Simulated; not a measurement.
Cubic perovskite PbTiO₃ (cubic high-temperature phase) was calculated with PBE (PAW).

Run with plane-wave cutoff 520 eV, 6×6×6 k mesh, perturbation theory, no spin polarisation, scalar-relativistic PAW data made under PBE.

Computed at the level's own relaxed cell.

Harmonic phonon frequencies (cm⁻¹; i marks an imaginary mode; at Γ without the LO shift):

```tsv
q point	frequencies
Γ	193i 193i 193i 0 0 0 83 83 83 229 229 229 460 460 460
X	116i 116i 32 32 102 154 154 250 265 280 280 431 431 485 664
M	80i 15i 26 26 41 222 222 299 299 373 402 402 425 428 729
R	60i 60i 60i 54 54 54 368 368 368 379 379 379 393 393 765
```

Imaginary modes appear, so the structure is dynamically unstable at this level.

Note: the relaxation could not lower the start's symmetry, so the cell can be a saddle point above a distorted one; the run finds an imaginary mode (193i cm⁻¹), so the cell is a saddle point at this level.
